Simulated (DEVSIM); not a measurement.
## Schottky contact on p-type In0.49Ga0.51P

System: Schottky contact on p-type In0.49Ga0.51P, at 250 K.

```csv
layer (left to right),material,thickness (μm),Na (cm⁻³),τn (s),τp (s)
1,In0.49Ga0.51P,4.70,7.5e15,4.6e-8,4.6e-8
```

Left contact: Schottky, work function 4.84 eV, emission velocity 7.2e6 cm/s. Right contact: ohmic. Voltage is applied to the left contact. Recombination: SRH at mid-gap, radiative, Auger. Mobility is constant in doping.

This is a model device: material constants are rounded textbook-type values typed into the input, and sizes, dopings and lifetimes were drawn at random. Values at 300 K; Nc and Nv go as T^1.5, mobilities as T to minus their exponent, the gap by Varshni's rule with the affinity fixed.

```
parameter         In0.49Ga0.51P
----------------  -------------
gap (eV)                   1.89
affinity (eV)                 4
permittivity               11.8
Nc (cm⁻³)                  9e17
Nv (cm⁻³)                1.3e19
μn (cm²/Vs)                1500
μp (cm²/Vs)                  80
T exponent of μn           1.66
T exponent of μp              2
B (cm³/s)                 1e-10
Cn (cm⁶/s)                3e-30
Cp (cm⁶/s)                3e-30
Varshni α (eV/K)         0.0005
Varshni β (K)               250
```

DEVSIM, 1D drift-diffusion, Boltzmann statistics, complete ionisation; no tunnelling, impact ionisation, image-force lowering or self-heating. Metal contacts follow the ideal Schottky-Mott rule: no Fermi-level pinning, no interface dipoles.

```json
{
  "potential_step_across_the_device_at_zero_bias": "0.915 V",
  "largest_field_in_the_device_at_zero_bias": "45000 V/cm",
  "Dark forward voltage at 1 A/cm²": "0.758 V",
  "Dark forward voltage at 100 A/cm²": "1.205 V"
}
```

Dark forward current:

(V (V), J (A/cm²)): (-0.05, -1.2e-14); (-0.20, -1.3e-11); (-0.35, -1.3e-8); (-0.50, -1.2e-5); (-0.65, -0.011); (-0.80, -4.1); (-0.95, -33); (-1.10, -72); (-1.25, -110); (-1.40, -150); (-1.55, -200); (-1.70, -240); (-1.85, -280); (-2.00, -330)

Small-signal capacitance in reverse bias (quasi-static):

```json
[
 {"V (V)": "0.1", "C (nF/cm²)": "25.2"},
 {"V (V)": "0.25", "C (nF/cm²)": "23.4"},
 {"V (V)": "0.5", "C (nF/cm²)": "21.2"},
 {"V (V)": "0.75", "C (nF/cm²)": "19.6"},
 {"V (V)": "1", "C (nF/cm²)": "18.2"},
 {"V (V)": "1.5", "C (nF/cm²)": "16.2"},
 {"V (V)": "2", "C (nF/cm²)": "14.7"},
 {"V (V)": "2.5", "C (nF/cm²)": "13.6"},
 {"V (V)": "3.25", "C (nF/cm²)": "12.3"},
 {"V (V)": "4", "C (nF/cm²)": "11.3"},
 {"V (V)": "5", "C (nF/cm²)": "10.3"}
]
```
